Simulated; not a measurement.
Worked calculations on one periodic cell of amorphous Si24O36N8: Si24O36N8, 68 atoms, volume 947.7 Å³, made by a melt-quench on the CHGNet potential and relaxed with DFT. O and N atoms were pushed apart under 1.9 Å during the dynamics, to hinder bonds among them. It is a model cell: composition and starting density were chosen by hand, and all elements were melted together. Cycles of charging were run to anneal it. Method: PBE, scalar-relativistic without spin-orbit coupling (plane waves to 420 eV, PAW). Sampling: a 2×2×2 Γ-centred mesh; Fermi-Dirac width 0.02 eV; no spin polarisation. Its volume was relaxed, its shape was held as a cube, and it stands at a mean pressure of 0.0 GPa with stress components up to 2.8 GPa; the relaxation ran on the zone centre alone. Its density went from a set 2.36 to 2.39 g/cm³. The cell is small and was quenched far faster than a real film, so it is one sample of the glass.

Q: Count formal charges (Si +4, O -2, N -3). What does the count lead one to expect at the Fermi level, and what does the calculation give?

A: 24 × (+4) + 36 × (-2) + 8 × (-3) = 0. The charges balance, so the anion-derived valence states can be full and a gap can open. On this mesh the highest filled and lowest empty level lie 2.72 eV apart; localised defect or tail levels set that (at the zone centre the more localised edge state sits most on one N atom with neighbours N 1.41 Å, Si 1.73 Å, Si 1.82 Å), and the nearest spread-out levels lie 3.7 eV apart.

Four energies for an added electron at PBE on the zone centre alone (charged cells in a uniform background, spin-polarised): neutral at the neutral geometry -38816.580 eV; charged at the neutral geometry -38809.663 eV; charged and relaxed -38810.523 eV; neutral at the charged geometry -38815.046 eV.

Q: Find the two relaxation energies and their sum, the reorganisation energy.

A: On charging: -38809.663 − (-38810.523) = 0.860 eV. On discharging: -38815.046 − (-38816.580) = 1.534 eV. The sum is 2.394 eV. The carrier's level spreads over 5 of the 68 atoms' worth, so it counts as localised, most on one Si atom with neighbours O 1.64 Å, N 1.72 Å, N 1.76 Å, N 1.86 Å (neutral geometry). The values are uncorrected: the image energy of a point charge in this cell, 2.84 × 14.40 / (2 × 9.8) = 2.1 eV before screening, is screened by electrons alone at the fixed geometry and by ions too after relaxing, and the carrier can be spread before it relaxes, so each term can be off by up to that value times 1/ε∞, some tenths of an eV. PBE's self-interaction favours spread-out carriers, so a hybrid can localise more.

Four energies for a hole at PBE on the zone centre alone (charged cells in a uniform background, spin-polarised): neutral at the neutral geometry -38816.580 eV; charged at the neutral geometry -38820.278 eV; charged and relaxed -38820.940 eV; neutral at the charged geometry -38815.800 eV.

Q: Find the two relaxation energies and their sum, the reorganisation energy.

A: On charging: -38820.278 − (-38820.940) = 0.662 eV. On discharging: -38815.800 − (-38816.580) = 0.780 eV. The sum is 1.442 eV. The carrier's level spreads over 4 of the 68 atoms' worth, so it counts as localised, most on one N atom with neighbours N 1.41 Å, Si 1.73 Å, Si 1.82 Å (neutral geometry). The values are uncorrected: the image energy of a point charge in this cell, 2.84 × 14.40 / (2 × 9.8) = 2.1 eV before screening, is screened by electrons alone at the fixed geometry and by ions too after relaxing, and the carrier can be spread before it relaxes, so each term can be off by up to that value times 1/ε∞, some tenths of an eV. PBE's self-interaction favours spread-out carriers, so a hybrid can localise more.
